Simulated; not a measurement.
A computed series for CsSnI3: response to strain

Start from CsSnI3 in the cubic perovskite structure (space group Pm-3m, No. 221; a = 6.0305 Å).

Strains are applied to the cell and any free atomic positions relax.

The values are results of Kohn–Sham DFT with the LDA functional, run with PAW and 420 eV plane waves, no spin-orbit coupling, not measurements.

| isotropic strain (%) | pressure (GPa) |
|---|---|
| 0 | 0.0 |
| 0.6 | -0.4 |
| 1.8 | ? |
| 2.4 | -1.3 |
| 3 | -1.5 |

Question: Fit P = P₀ − Bδ + Cδ² with δ = (1 + ε)³ − 1 to the rows shown and predict the withheld row.

Answer: Least squares on the printed values gives P₀ = 0.0 GPa, B = 23.4 GPa, C = 77.8 GPa (largest residual 0.0 GPa); this predicts -1.1 GPa, and the run gives -1.0 GPa, in agreement within the rounding. B and C themselves are only rough, C most of all: the pressures are rounded to 0.1 GPa, which is a large part of the value at the smallest strain, and four rows fix three parameters.

Whether these cells are dynamically stable was not tested. The final runs are not spin-polarised. Many cubic perovskites are stable only at high temperature; tilts and polar distortions were not tested.
